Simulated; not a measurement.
## A computed series for Al2Au: response to strain

Start from Al2Au (space group Fm-3m, No. 225; a = 6.061 Å; relaxed with 0.1 eV smearing). Axes: x, y, z lie along the cube axes.

Strains are applied to the cell and any free atomic positions relax; under biaxial strain the out-of-plane vector relaxes too.

The values are results of PBE (plane waves to 420 eV, PAW, without spin-orbit coupling), not measurements.

Notes on the quantities. energy relative to the base: free energy F.

```csv
"biaxial strain, plane normal [111], relaxed out of plane (%)",energy relative to the base (meV/atom)
-2.5,13.4
-2.08,9.2
-1.67,5.9
-1.25,3.3
-0.83,1.5
-0.42,?
0,0.0
```

Question: Fit ΔE = Aε² + Bε³ (ε in %) to the rows shown and predict the withheld row.

Answer: Least squares on the printed values gives A = 2.08 and B = -0.026 meV/atom (largest residual 0.1 meV/atom); this predicts 0.4 meV/atom, and the run gives 0.4 meV/atom, in agreement.

Stability against distortions was not tested.

The program is an electronic-structure code.
